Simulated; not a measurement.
Starting structure for a constructed model of the (0001) surface of hcp Co, ferromagnetic, p(2x2) surface alloy, Ag on one Co site of the top plane (bottom of the slab: a bare face, its two planes held).

```
CELL_PARAMETERS angstrom
      4.98583     0.00000     0.00000
     -2.49292     4.31786     0.00000
      0.00000     0.00000    26.50000
ATOMIC_POSITIONS crystal
  Co 0.33333 0.16667 0.30924
  Co 0.33333 0.66667 0.30924
  Co 0.83333 0.16667 0.30924
  Co 0.83333 0.66667 0.30924
  Co 0.16667 0.33333 0.38533
  Co 0.16667 0.83333 0.38533
  Co 0.66667 0.33333 0.38533
  Co 0.66667 0.83333 0.38533
  Co 0.33333 0.16667 0.46142
  Co 0.33333 0.66667 0.46142
  Co 0.83333 0.16667 0.46142
  Co 0.83333 0.66667 0.46142
  Co 0.16667 0.33333 0.53751
  Co 0.16667 0.83333 0.53751
  Co 0.66667 0.33333 0.53751
  Co 0.66667 0.83333 0.53751
  Co 0.33333 0.16667 0.61359
  Co 0.33333 0.66667 0.61359
  Co 0.83333 0.16667 0.61359
  Co 0.83333 0.66667 0.61359
  Ag 0.16667 0.33333 0.69076
  Co 0.16667 0.83333 0.69076
  Co 0.66667 0.33333 0.69076
  Co 0.66667 0.83333 0.69076
```

The numbers are results of PBE (plane waves to 420 eV, PAW), not measurements.

Slab: 24 atoms, 10.1 Å thick at the start (thin: gaps and levels are the slab's own); k 9x9x1, smearing 0.1 eV, dipole-corrected; 8 atoms held, the rest relaxed; held to the start's symmetry, so lower structures may exist; spin-polarised, no spin-orbit, no U. Held atoms (counted from 1): 1, 2, 3, 4, 5, 6, 7, 8.

Question: Which atoms move most when this structure relaxes, how far, and what energy is gained?

Answer: the energy falls by 0.59 eV. The run ends with a moment of 38.0 μB a cell. It is one candidate, not shown to be the stable structure of the face. Moves over a fifth of the largest (Å, atoms counted from 1):

| atom | Δx | Δy | Δz |
|---|---|---|---|
| Ag21 | 0.00 | 0.00 | 0.64 |

Path of the relaxation:

```csv
step,E − E_final (eV),largest force component (eV/Å)
1,0.591,2.260
2,0.316,1.315
3,0.090,0.669
4,0.008,0.158
5,0.000,0.023
6,0.000,0.011
```
